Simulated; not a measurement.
Starting structure for a constructed model of the (111)A surface of zinc-blende ZnSe, Zn-terminated, 2x2 Zn adatom at T1 (bottom of the slab: 2 H on 4 bottom sites).

```yaml
crystal:
  lattice:
    - [8.10981, 0.00000, 0.00000]
    - [-4.05491, 7.02331, 0.00000]
    - [0.00000, 0.00000, 31.00000]
  atoms:
    - { symbol: Se, position: [0.00000, 0.00000, 0.31080] }
    - { symbol: Se, position: [0.50000, 0.00000, 0.31080] }
    - { symbol: Se, position: [0.00000, 0.50000, 0.31080] }
    - { symbol: Se, position: [0.50000, 0.50000, 0.31080] }
    - { symbol: Zn, position: [0.33333, 0.16667, 0.33750] }
    - { symbol: Zn, position: [0.83333, 0.16667, 0.33750] }
    - { symbol: Zn, position: [0.33333, 0.66667, 0.33750] }
    - { symbol: Zn, position: [0.83333, 0.66667, 0.33750] }
    - { symbol: Se, position: [0.33333, 0.16667, 0.41760] }
    - { symbol: Se, position: [0.83333, 0.16667, 0.41760] }
    - { symbol: Se, position: [0.33333, 0.66667, 0.41760] }
    - { symbol: Se, position: [0.83333, 0.66667, 0.41760] }
    - { symbol: Zn, position: [0.16667, 0.33333, 0.44430] }
    - { symbol: Zn, position: [0.66667, 0.33333, 0.44430] }
    - { symbol: Zn, position: [0.16667, 0.83333, 0.44430] }
    - { symbol: Zn, position: [0.66667, 0.83333, 0.44430] }
    - { symbol: Se, position: [0.16667, 0.33333, 0.52441] }
    - { symbol: Se, position: [0.66667, 0.33333, 0.52441] }
    - { symbol: Se, position: [0.16667, 0.83333, 0.52441] }
    - { symbol: Se, position: [0.66667, 0.83333, 0.52441] }
    - { symbol: Zn, position: [0.00000, 0.00000, 0.55111] }
    - { symbol: Zn, position: [0.50000, 0.00000, 0.55111] }
    - { symbol: Zn, position: [0.00000, 0.50000, 0.55111] }
    - { symbol: Zn, position: [0.50000, 0.50000, 0.55111] }
    - { symbol: Se, position: [0.00000, 0.00000, 0.63121] }
    - { symbol: Se, position: [0.50000, 0.00000, 0.63121] }
    - { symbol: Se, position: [0.00000, 0.50000, 0.63121] }
    - { symbol: Se, position: [0.50000, 0.50000, 0.63121] }
    - { symbol: Zn, position: [0.33333, 0.16667, 0.65791] }
    - { symbol: Zn, position: [0.83333, 0.16667, 0.65791] }
    - { symbol: Zn, position: [0.33333, 0.66667, 0.65791] }
    - { symbol: Zn, position: [0.83333, 0.66667, 0.65791] }
    - { symbol: H, position: [0.00000, 0.00000, 0.26016] }
    - { symbol: H, position: [0.50000, 0.50000, 0.26016] }
    - { symbol: Zn, position: [0.33333, 0.16667, 0.73984] }
```

Method: PBE (plane waves to 420 eV, PAW).

Model: 35-atom slab, 14.9 Å thick at the start with caps and adatoms, 3x3x1 mesh, Fermi-Dirac 0.025 eV, dipole correction, 8 atoms held, the rest relaxed; held to the start's symmetry, so lower structures may exist; no spin, no spin-orbit, no U. Held atoms (counted from 1): 9, 10, 11, 12, 13, 14, 15, 16.

### Question
Which atoms move most when this structure relaxes, how far, and what energy is gained?

### Answer
the energy falls by 2.17 eV; 3 Se–Zn bonds broke. It is one candidate, not shown to be the stable structure of the face. Moves over a fifth of the largest (Å, atoms counted from 1):

| atom | Δx | Δy | Δz |
|---|---|---|---|
| Zn35 | -0.19 | 0.11 | 2.94 |
| Zn29 | 0.03 | -0.02 | 2.32 |
| Zn30 | 0.00 | -0.17 | -0.70 |
| Zn31 | 0.15 | 0.08 | -0.70 |
| Zn32 | -0.15 | 0.08 | -0.70 |

Path of the relaxation:

```
step  E − E_final (eV)
----  ----------------
1                2.174
4                1.323
7                1.047
10               0.472
13               0.162
16               0.046
19               0.004
23               0.000
```
